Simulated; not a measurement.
Cell and atoms of hydrogenated amorphous carbon (C120H32):

```xyz
152
Lattice="11.4330 0.0210 0.1213 0.0209 11.5156 -0.0064 0.1216 -0.0064 11.5735" Properties=species:S:1:pos:R:3 pbc="T T T"
C     10.8647     0.3530     7.2359
C      7.5821     8.4739     1.7287
C      1.6916     2.9599     9.6793
C      7.5533     3.8819     1.6121
C      8.5995     3.4073     6.0337
C      9.7844     6.9760     8.5527
C      3.5021     9.5703    11.4245
C      6.0768    10.4487     4.4060
C      1.1717     6.6435     2.3279
C      7.9116     1.9687     3.1059
C      8.7422     1.9924    10.1112
C      2.4327     4.0485     9.0235
C      5.3911     4.7238     3.9213
C      2.1134     5.9448    10.6785
C      6.4498     6.0602     6.2781
C      4.2687     4.8051     4.7179
C      9.0956     3.4321     7.3452
C      9.3604    10.0538     2.5609
C      0.7895    10.3248     2.2557
C      1.3645     0.3764     5.5510
C      2.1580     8.7510     4.7280
C      3.6177     4.5901     0.3172
C      4.0768     5.4881     5.9991
C      7.4395     5.3417     1.4289
C     10.3989     9.1825     3.2509
C      8.4733     9.3595     1.8040
C      7.5052     6.4214     7.1710
C      4.3172     9.8011     0.7927
C      2.7708     0.4433     5.5089
C      9.0446    11.4040     3.0085
C      7.9481     2.1851     5.7009
C      6.3897     5.7688     3.7785
C      2.3565     5.3513     0.2933
C      8.5691     7.0017     6.4543
C      3.2340     9.5235     4.6597
C      6.5217     5.1159     8.9148
C      2.6829     2.3361     7.1745
C      3.7297     7.4846     8.3880
C      8.5234     0.9683     2.2171
C      4.7811     3.0297     2.0841
C      1.6365    10.6085     1.1813
C      1.9616     1.3327     0.0825
C     10.1612     4.4659     4.2551
C      9.8937     2.4407     9.5105
C      6.8304     6.3921     4.9274
C      7.7079     8.7674     5.0290
C      8.6657     6.6898    10.8476
C     10.0909     6.8204    11.4325
C      0.8671     2.1951     8.7382
C      0.8236     7.4561     8.4851
C      8.5178     2.0217    11.5730
C      3.1183     8.2841     9.3063
C      6.9098     6.1907     2.4307
C      2.1828     0.4515     1.0728
C      8.6458     6.5505     9.3030
C      4.9427     0.0592     9.4140
C      0.9328     3.4722     3.2903
C      1.9659     9.5270     0.3144
C     10.5477     0.5501     8.5686
C      1.3522     8.2369     0.4282
C      5.3048     5.4567     6.7830
C      4.1759     3.8627     1.2719
C      1.7635     7.8654     9.4970
C      3.4443     1.3180     6.4583
C      1.3827     6.4914     3.7659
C      1.2639     7.3005    10.8031
C      7.5099     6.1220     8.5564
C      0.8548     7.9003     1.7333
C      1.4147     4.1380     2.0998
C      1.8870     7.2824     4.7576
C      6.5436     2.7728     9.4183
C      6.9187     4.1100     9.8444
C      3.6102    10.9023     4.8211
C      5.7147     3.3935     3.2515
C      3.9387     9.3213    10.0204
C      0.8859     7.3483     7.0433
C      1.3371     1.8876     7.4644
C      8.0435     7.2696     5.0380
C      7.1500     3.1267     2.7241
C      4.9080    11.2602     4.4991
C      4.0170    10.6108     9.2432
C     11.0826     1.6519     9.2941
C      9.9712    10.9262     6.5763
C      7.7563     4.3190    10.9518
C     11.1683     7.0921    10.6539
C      8.6824     0.9728     0.8397
C      1.5725     5.4164     1.5955
C      1.9022     6.8133     6.1963
C      4.9476     1.1360     8.4559
C      0.2738     9.0330     2.4504
C      7.9056     3.2908     0.3714
C     11.0364     7.7341     6.5286
C     11.3143     3.5907     4.2742
C      9.2101    10.8871     5.4426
C      8.8438     9.4981     5.0400
C      8.9030     0.2941     4.3735
C      4.6449     3.5999     8.1821
C      9.1473     4.2591     5.0940
C      1.9168     2.2667    10.8256
C      4.5005     0.7459     7.1831
C     10.0979     8.9084     4.5356
C      2.5597     5.4158     9.3198
C      0.6672    11.2504     3.3569
C      6.3643     9.2915     5.0755
C      0.8006    10.8775     4.6557
C      5.3173     2.5168     8.7126
C      7.9248     5.5844    11.6104
C      5.4135     4.8326     8.0608
C      3.2037     3.4067     7.9065
C      8.1779     1.5251     4.4434
C     11.0185     7.2068     9.2308
C      7.5324     1.8383     9.3780
C      9.7850     7.2162     7.1127
C      9.8295     3.5140     8.4118
C      0.6479     0.9460     6.6323
C      3.1291     6.2142     8.2080
C      0.9012     9.4941     5.2773
C      6.6765     7.5895     2.1971
C      2.9804     5.9945     6.7120
C     11.1305     8.6081     5.4752
H      6.8938    10.8906     3.8427
H      5.7253     7.9918     2.5632
H      4.8125    11.2549     6.8805
H      8.7727     7.0635     4.2486
H     10.0430     6.7534     0.9431
H      5.6140     0.0473    10.2757
H      5.5845     8.7520     5.6190
H      1.2261     5.4769     4.1221
H      4.6580     1.9528     1.9131
H      5.0869     0.8154     4.4229
H      9.8366    10.0341     7.1949
H      8.1766     7.6617    11.0638
H      1.5603     2.5963     3.4963
H     11.2884     2.8419     5.0679
H      1.8505     3.3857     1.4437
H     10.5501     4.3221     8.6121
H      2.7405     0.8157     1.9440
H      4.6207     7.7630     7.8146
H      1.1721     9.6620     6.3328
H      4.3514     4.7166    10.9912
H      0.7314     0.7982     3.1420
H     10.1110     5.2554     3.4973
H      3.2403    10.7589     8.4913
H      4.0579     9.9618     1.8383
H      3.5175     4.0224     4.5531
H      7.6235     1.5787     6.5476
H      5.5468     2.6436     4.0368
H      7.4181     0.9571     8.7359
H      4.9609     8.9196    10.0761
H      9.1290     0.0824     0.3946
H      9.6569     0.0651     8.9623
H      5.3776     9.8024     0.5391
```

Computed with PBE-D3(BJ), scalar-relativistic without spin-orbit coupling (plane waves to 420 eV, PAW). In the spin-polarised cell the level spacing at the Fermi energy can part levels of unlike spin.

The cell was made by melting and quenching with the CHGNet potential and then relaxed with DFT. The hot cell started wider than the set density and was brought back towards it in steps. It is the lowest in DFT energy of 4 quenches. It is a model cell: composition and starting density were chosen by hand, and all elements were melted together. The geometry includes D3(BJ) dispersion. Its density started from a set value of 1.61 and ended at 1.61 g/cm³. Cooling (nominally 420 K/ps over its main leg) ran many orders faster than in experiment, which tends to leave more defects and strain. Values belong to this one cell and scatter from quench to quench. Volume and shape were free in the relaxation. On a 2×2×2 Γ-centred mesh force components of up to 0.31 eV/Å stay, since the relaxation ran on one k-point at (1/4, 1/4, 1/4).

Neighbours within C-C 1.74 Å, C-H 1.30 Å, H-H 0.90 Å count as bonded.

Give the coordination numbers, mean bond lengths and angles.


- Mean coordination of C = 2.98 (8 with 2, 106 with 3, 6 with 4)
- Mean coordination of H = 1.00 (32 with 1)
- Mean C-C bond = 1.436 Å (spread 0.060 Å, 163 counted)
- Mean C-H bond = 1.094 Å (spread 0.005 Å, 32 counted)
- Bond angle at C = mean 119.3°, spread 9.6°

Which atoms depart from the most common coordination of their element?

C2 has 2 (C26 1.26 Å, C118 1.35 Å); C17 has 2 (C114 1.30 Å, C5 1.40 Å); C26 has 2 (C2 1.26 Å, C18 1.36 Å); C35 has 2 (C21 1.33 Å, C73 1.44 Å); C42 has 2 (C99 1.27 Å, C54 1.34 Å); C47 has 4 (H132 1.11 Å, C107 1.53 Å, C48 1.55 Å, C55 1.55 Å); C62 has 2 (C40 1.31 Å, C22 1.32 Å); C66 has 4 (C63 1.51 Å, C60 1.53 Å, C85 1.57 Å, C14 1.60 Å); C74 has 4 (H147 1.10 Å, C13 1.52 Å, C40 1.54 Å, C79 1.55 Å); C75 has 4 (H149 1.10 Å, C7 1.49 Å, C52 1.50 Å, C81 1.51 Å); C78 has 4 (H124 1.09 Å, C45 1.50 Å, C34 1.53 Å, C46 1.53 Å); C98 has 2 (C43 1.33 Å, C5 1.38 Å); C99 has 2 (C42 1.27 Å, C3 1.36 Å); C117 has 4 (H139 1.10 Å, C120 1.51 Å, C105 1.52 Å, C21 1.56 Å).
